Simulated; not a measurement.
**PBE against r2SCAN: Ta, strain tensor (xx, yy, zz, yz, xz, xy) = (+1.33, +0.40, −0.26, +0.06, +0.35, +0.63) %**

The reference is Ta in the bcc (W type) structure (space group Im-3m, No. 229; a = 3.3206 Å; relaxed with 0.1 eV smearing). Axes: x, y, z lie along the cube axes.

(Cell as relaxed with PBE.)

Levels (PAW, earlier PAW set): PBE (420 eV, without spin-orbit coupling); r2SCAN (500 eV, no SOC).

Each level relaxes its own structure.

```
base                      PBE    r2SCAN
-------------------  --------  --------
volume per atom      18.31 Å³  18.07 Å³
lattice parameter a   3.321 Å   3.306 Å
band gap                 zero      zero
```

Perturbation: the symmetric strain tensor [0.0133 0.0063 0.0034; 0.0063 0.0040 0.0006; 0.0034 0.0006 -0.0026], atoms relaxed at fixed cell.

```json
[
 {"quantity": "pressure (mean of the normal stresses, compression positive)", "PBE": "-2.7 GPa", "r2SCAN": "…"},
 {"quantity": "shortest interatomic distance", "PBE": "2.872 Å", "r2SCAN": "…"},
 {"quantity": "energy relative to the base (free energy F)", "PBE": "+3.9 meV/atom", "r2SCAN": "…"}
]
```

Task: Given the PBE results, estimate those of r2SCAN.

Result: 
- pressure (mean of the normal stresses, compression positive), r2SCAN: -2.8 GPa
- shortest interatomic distance, r2SCAN: 2.860 Å
- energy relative to the base (free energy F), r2SCAN: +4.0 meV/atom

PBE's shortest interatomic distance lies 0.012 Å above r2SCAN's (0.4 %). Neither level is exact; r2SCAN is the comparison here, not a measurement.

No phonon test of stability was made. All final runs are without spin polarisation.
